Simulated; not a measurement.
# SiSe₂ (space group Ibam, No. 72; made of chains)

```cif
data_Se4Si2
_chemical_formula_sum 'Se4 Si2'
_space_group_name_H-M_alt 'P 1'
_space_group_IT_number 1
_cell_length_a 6.33616
_cell_length_b 6.33616
_cell_length_c 6.33616
_cell_angle_alpha 120.387
_cell_angle_beta 85.483
_cell_angle_gamma 124.954
loop_
_space_group_symop_operation_xyz
  'x, y, z'
loop_
_atom_site_label
_atom_site_type_symbol
_atom_site_fract_x
_atom_site_fract_y
_atom_site_fract_z
_atom_site_occupancy
Se1 Se 0.87181 0.79473 0.66653 1
Se2 Se 0.37181 0.70527 0.07708 1
Se3 Se 0.62819 0.29473 0.92292 1
Se4 Se 0.12819 0.20527 0.33347 1
Si1 Si 0.75000 0.75000 0.00000 1
Si2 Si 0.25000 0.25000 0.00000 1
```

All numbers come from PBEsol (plane waves to 420 eV, PAW, no spin-orbit coupling), earlier PAW set. Γ-centred 8×8×8 mesh, Fermi–Dirac width 0.05 eV.

```json
{
  "volume_per_atom": "28.61 Å³",
  "density": "3.60 g/cm³",
  "band_gap": "1.66 eV, indirect, from a point on the line Σ₀–Γ (near Σ₀) → X",
  "electron_mass": "0.62 mₑ along a, 0.44 mₑ along b, 1.3 mₑ along c (axes of the conventional orthorhombic cell)",
  "total_energy": "-3823.715 eV/atom (σ→0; compares only within this code and set-up)"
}
```

Effective masses come from finite differences of ±0.01 Å⁻¹. Stability against distortions was not tested. No dispersion term is included in the PBEsol runs.

The program is a first-principles code.
